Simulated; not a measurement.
**Short convergence ladders for LaH3 (I4/mmm, 4 atoms in the cell)**

```xyz
4
Lattice="-1.8677 1.8677 3.0406 1.8677 -1.8677 3.0406 1.8677 1.8677 -3.0406" Properties=species:S:1:pos:R:3 pbc="T T T"
La     0.0000     0.0000     0.0000
H      0.0000     1.8677     1.5203
H      1.8677     0.0000     1.5203
H      0.0000     0.0000     3.0406
```

Base method: LDA (PW92), default PAW files made with PBE (plane waves).

Base settings: basis.ecutwfc = 420 eV; kpoints.mp_grid.grid = 9 9 9; hamiltonian.xc = lda; hamiltonian.pseudopotentials = {kind: paw} (the program's default PAW files); scf.occupations.method = fermi_dirac; scf.occupations.width = 0.02 eV.

Core times come from one kind of shared machine, to one figure; runs under 30 s give none.

**Zone-centre phonons against the mesh**

In this ladder: scf.occupations.method = fixed; scf.occupations.width = default; phonons.method = dfpt; phonons.dielectric = true; phonons.rigid_motions = translations.

Frequencies are those of the unrelaxed cell, without the LO-TO term of polar crystals.

Only quantities that move along the ladder and can be compared are tabulated.

```csv
kpoints.mp_grid.grid,highest zone-centre frequency (cm⁻¹),lowest optical frequency (cm⁻¹),core time / last (rough)
3 3 3,899.7,179.9,0.2
4 4 4,920.1,195.8,0.2
5 5 5,957.6,250.9,0.2
8 8 8,976.6,278.6,0.2
12 12 12,978.1,281.0,0.3
15 15 15,978.1,281.1,1
```

Coarsest kpoints.mp_grid.grid that holds the highest zone-centre frequency within 5 cm⁻¹ of the last step, with all finer ones: 8 8 8, at about 0.2 of the last step's time; the step before is off by 21 cm⁻¹.

Coarsest kpoints.mp_grid.grid that holds the lowest optical frequency within 2 cm⁻¹ of the last step, with all finer ones: 12 12 12, at about 0.3 of the last step's time; the step before is off by 2.4 cm⁻¹.

**The dielectric constant against the mesh**

In this ladder: scf.occupations.method = fixed; scf.occupations.width = default; dielectric = true; dielectric.field_mesh = kpoints.

Only quantities that move along the ladder and can be compared are tabulated.

| kpoints.mp_grid.grid | largest Born charge (mean of the diagonal) (e) | mean ε∞ | core time / last (rough) |
|---|---|---|---|
| 3 3 3 | 4.527 | 8.231 | – |
| 4 4 4 | 4.326 | 9.208 | – |
| 5 5 5 | 4.241 | 9.807 | – |
| 8 8 8 | 4.191 | 10.659 | 0.06 |
| 12 12 12 | 4.190 | 10.978 | 0.1 |
| 18 18 18 | 4.191 | 11.067 | 0.5 |
| 23 23 23 | 4.191 | 11.078 | 1 |

Coarsest kpoints.mp_grid.grid that holds the mean ε∞ within 0.05 of the last step, with all finer ones: 18 18 18; the step before is off by 0.100.

Coarsest kpoints.mp_grid.grid that holds the largest Born charge (mean of the diagonal) within 0.02 e of the last step, with all finer ones: 8 8 8, at about 0.06 of the last step's time; the step before is off by 0.051 e.

On the base run: the starting cell comes from a database of computed structures (which also holds hypothetical and non-ambient phases and stackings), without a prior relaxation at this level. Its lattice was rescaled by up to half a per cent. In the base run, with a pressure of about -3 GPa the cell is away from its equilibrium volume at this level.

Keys are those of the program.
